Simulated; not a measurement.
Structures of equal composition on the (111) surface of fcc Ni, ferromagnetic: a layer of Cr in place of the second plane; a layer of Cr in place of the third plane. The slabs share one bottom face, and each structure is named by its start. These are constructed structures in small cells; real faces may alloy, dewet or reconstruct in larger ones, and not all known structures of the face are among them. Slabs of about 10 Å with all that they carry, Fermi-Dirac smearing of 0.1 eV. Bottom of the slabs: a bare face, its two planes held. Relaxed from the named starts with such symmetry as they have, on meshes of like density; energies extrapolated to zero smearing; no spin-orbit coupling, no U. Spin-polarised runs, if any, are marked in brackets, and their order is one that fits the cell; the others ran without spin. The Cr moments were started parallel to those of Ni and fell to below 0.1 μB; starts with Cr antiparallel to Ni, or with antiferromagnetic order within the Cr layer, weren't compared and might end lower.

Computed with PBE (plane waves to 420 eV, PAW).

Q: Rank these by energy per 1x1 cell (lowest first), as PBE gives it.

A: a layer of Cr in place of the second plane (0.000 eV [spin, 2.4 μB a cell]), a layer of Cr in place of the third plane (0.072 eV [spin, 2.3 μB a cell])
